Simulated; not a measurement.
CdS, response to strain

The reference is CdS in the zinc blende structure (space group F-43m, No. 216; a = 5.8248 Å).

Strains are applied to the cell and any free atomic positions relax.

Level of theory: DFT with PBEsol, PAW potentials and a 420 eV plane-wave cutoff, no spin-orbit coupling, earlier PAW set.

```tsv
isotropic strain (%)	band gap (eV)
0	1.01
0.87	0.96
1.32	?
5.91	0.65
```

Question: Fit E_g = E₀ + Dε (ε in %) to the rows shown and predict the withheld row.

Answer: Least squares on the printed values gives E₀ = 1.01 eV, D = -61.1 meV per % of strain (largest residual 0.00 eV); this predicts 0.93 eV, and the run gives 0.93 eV, in agreement.

No phonon test of stability was made.
